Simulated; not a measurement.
Base system: MgTe in the zinc blende structure (space group F-43m, No. 216; a = 6.5094 Å). Axes: x, y, z lie along the cube axes.

Computed with PBE (PAW; 420 eV plane waves; spin-orbit coupling left out).

Strains are applied to the cell and any free atomic positions relax.

One change was made to it. Results:

The energy increases by 1.5 meV/atom; the band gap drops by 0.09 eV (2.33 eV → 2.24 eV); the shortest interatomic distance falls by 0.007 Å (2.819 Å → 2.812 Å); the valence-band top at Γ (three highest levels, from the VBM) changes from 0.00, 0.00, 0.00 eV to 0.00, -0.09, -0.16 eV.

Q: What was done to the base?
A) tensor shear ε_xy = +0.57 %
B) tensor shear ε_xy = +2.00 %
C) tensor shear ε_xy = +0.29 %
D) tensor shear ε_xy = +1.43 %

A: D, tensor shear ε_xy = +1.43 %. For comparison, the band gap in the other runs: tensor shear ε_xy = +0.29 % gives 2.31 eV; tensor shear ε_xy = +0.57 % gives 2.29 eV; tensor shear ε_xy = +2.00 % gives 2.19 eV.

With Te present, leaving out spin-orbit coupling can change the band edges. No phonon test of stability was made.
